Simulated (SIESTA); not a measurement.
Band structure of ZrCu (P1, 2 atoms in the cell).

```yaml
crystal:
  lattice:
    - [3.25266, 0.00000, 0.00000]
    - [0.00000, 3.25266, 0.00000]
    - [0.00000, 0.00000, 3.25266]
  atoms:
    - { symbol: Zr, position: [0.49599, 0.49498, 0.51382] }
    - { symbol: Cu, position: [0.00401, 0.00502, 0.98618] }
```

Method of the run: GGA PBEsol, numerical atomic orbitals DZP, PseudoDojo PBEsol standard norm-conserving potentials (rewritten from UPF to PSML) (SIESTA).

Settings: XC.functional = GGA; XC.authors = PBEsol; potentials = PseudoDojo PBEsol standard; PAO.BasisSize = DZP; PAO.EnergyShift = 0.01 Ry; MeshCutoff = 350 Ry; kgrid.MonkhorstPack = 7 7 7; OccupationFunction = FD; ElectronicTemperature = 136 meV; MaxSCFIterations = 150; SCF.Mixer.Method = Pulay; SCF.Mixer.Weight = 0.25; SCF.Mixer.History = 8; SCF.DM.Tolerance = 1.0E-05.

The starting cell comes from a database of computed structures (which also holds hypothetical and non-ambient phases and stackings), without a prior relaxation at this level. Its atoms were displaced at random from the sites of space group no. 221. Spin polarisation is off. Values carry the incompleteness of an atom-centred basis.

Levels in eV from the Fermi level, bands 13 to 18:
| point | 13 | 14 | 15 | 16 | 17 | 18 |
|---|---|---|---|---|---|---|
| Γ | -3.07 | -3.07 | -0.12 | -0.09 | 3.98 | 3.98 |
| X | -3.06 | -2.93 | -1.87 | -0.61 | 1.05 | 1.08 |
| M | -2.62 | -2.01 | 0.44 | 0.66 | 0.70 | 2.77 |
| R | -2.61 | -2.43 | -2.42 | -2.42 | 3.29 | 5.37 |

Bands cross the Fermi level along this path, so the cell is metallic at this level.

Higher empty bands are left out: an atom-centred basis made for the valence describes them poorly.
